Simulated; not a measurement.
For WO₃ (model structure, layered like α-MoO₃ and not the perovskite-like framework of ordinary WO₃, Pnma, No. 62, 16 atoms in the cell), LDA (plane waves, PAW) gives:

- cohesive energy: 7.77 eV/atom
- band gap: 0.99 eV

Task: What does PBEsol (plane waves, PAW) give for the same quantities?

Result: 
- cohesive energy: 6.95 eV/atom (shrinks by 0.82 eV/atom)
- band gap: 1.10 eV (increases by 0.11 eV)

Changes are worked out from the printed values.

Unless a cell is named, each level is at its own relaxed cell (LDA 11.99, PBEsol 13.80 Å³/atom). The volumes differ mostly by the gap between the layers: the long axis is 13.78 Å in LDA and 15.69 Å in PBEsol, both without a dispersion correction.

Levels without +SOC leave out spin–orbit coupling, which shifts energies and cells of such heavy elements.

Spin–orbit coupling is included only where a level's name says +SOC; with heavier elements it mostly lowers gaps and can invert bands. Density-functional gaps are differences of (generalised) Kohn–Sham levels.

The program's density-functional and Hartree–Fock values are scalar-relativistic unless marked +SOC, with PAW data made under PBE.

A model structure was made by putting elements into a prototype or built by hand; it is no filed structure, need not be a known phase, and can be a saddle point held by its symmetry.
